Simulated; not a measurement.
We consider tetragonal perovskite PbTiO₃, described by r²SCAN (plane waves, PAW).

Numerical settings: plane-wave cutoff 560 eV, 10×10×8 k mesh (along the axes of the cell as run), Fermi–Dirac smearing 0.01 eV, no spin polarisation, scalar-relativistic PAW data made under PBE.

Cell (measured lattice):

PbTiO$_{3}$ has the tetragonal space group P4mm (No. 99), Pearson symbol tP5. Conventional cell: a = b = 3.9040 Å, c = 4.1520 Å, α = β = γ = 90.00°. Ti on 1b is surrounded by 1 O at 1.768 Å and 4 O at 1.979 Å and 1 O at 2.384 Å. Pb on 1a sees 4 O at 2.509 Å and 4 O at 2.802 Å. O1 on 1b has 1 Ti at 1.768 Å and 1 Ti at 2.384 Å and 4 Pb at 2.802 Å. O2 on 2c sees 2 Ti at 1.979 Å and 2 Pb at 2.509 Å. (Neighbours: up to the widest gap in distance over summed covalent radii, below 1.35, at either atom; cation-cation and far metal-metal contacts left out.)

**Question.** Estimate the band gap, smallest direct gap on the k points sampled and Γ–Γ gap that the calculation returns.

**Answer.** 
- band gap: 2.04 eV
- smallest direct gap on the k points sampled: 2.47 eV
- Γ–Γ gap: 3.56 eV

Note: cell and atoms aren't relaxed at this level (largest force component 0.08 eV/Å, pressure 0.4 GPa).

Spin–orbit coupling is not included; with these elements it can move the gap by several tenths of an eV or more.
